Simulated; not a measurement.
Take ZrSe$_{2}$ in the fluorite structure (space group Fm-3m, No. 225; a hypothetical phase, not in the database extracts checked) as the base.

```xyz
3
Lattice="0.0000 3.2538 3.2538 3.2538 0.0000 3.2538 3.2538 3.2538 0.0000" Properties=species:S:1:pos:R:3 pbc="T T T"
Zr     0.0000     0.0000     0.0000
Se     1.6269     1.6269     1.6269
Se     4.8807     4.8807     4.8807
```

The other end (x = 1) is ZrPb2 (space group Fm-3m, No. 225; a hypothetical phase, not in the database extracts checked): 29.25 Å³/atom, gap zero; this end may not be an ambient phase.

The values are results of PBEsol (PAW, no spin-orbit coupling), earlier PAW set, not measurements.

Base values:

The band gap is zero. The volume per atom is 22.97 Å³.

One thing is altered: a fraction x = 0.25 of the Se sites is given to Pb, ordered in a cell of 6 atoms (starting symmetry R3m) and fully relaxed.

Tabulated Pauling electronegativity and covalent radius: Se 2.55, 1.20 Å; Pb 2.33, 1.46 Å.

Starting cell:

```xyz
6
Lattice="-3.3263 3.3263 0.0000 -3.3263 0.0000 -3.3263 -6.6527 -3.3263 3.3263" Properties=species:S:1:pos:R:3 pbc="T T T"
Zr     0.0000     0.0000     0.0000
Zr    -6.6527     0.0000     0.0000
Se    -8.3158    -1.6632     1.6632
Se    -8.3158     1.6632    -1.6632
Pb    -4.9895    -1.6632     1.6632
Se    -4.9895     1.6632    -1.6632
```

Question: Estimate the effect on the mixing energy.

Answer: The mixing energy amounts to -0.03 eV/atom (to 0.01 eV only: unlike meshes or grids) (against an end that may be hypothetical). It isn't purely an effect of mixing: both ends were held in the cubic fluorite structure by symmetry, while the mixed cell was free to distort and moved far from the fluorite sites (Se–Pb contacts of 2.90 Å). That relaxation lowers its energy and can by itself make the value negative.

Question: How does this affect the band gap?

Answer: The band gap is still zero.

Question: What happens to the volume per atom?

Answer: The volume per atom increases by 0.91 Å³ (22.97 Å³ → 23.88 Å³).

Each cell is one ordered arrangement of few atoms, which overstates ordering effects compared with a random alloy. No phonon test of stability was made. All final runs are without spin polarisation. ZrPb2 has a high density of states at the Fermi level and may be magnetic at this level.
